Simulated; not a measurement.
Consider a (001) superlattice of 6 layers of AlN and 6 of TiN (both in the rock salt type), in-plane lattice that of TiN; the cell holds Al6N12Ti6 (AlN held in this type, which need not be the stable form).

These are PBE (plane waves to 420 eV, PAW) values and carry that method's errors. Scalar-relativistic, without spin–orbit coupling; the runs are not spin-polarised. Its k-point mesh 12×12×2, Fermi–Dirac width 0.05 eV.

Task: Predict its period.

Result: 
- period: 24.66 Å
- in-plane lattice vector: 3.003 Å
- strain of bulk AlN held on this lattice, in plane and along the normal: +4.33 %, then -3.01 %
- band offsets: not given, since the middle of a layer isn't like its bulk (the averaged potential bends, or planes rumple or pair)
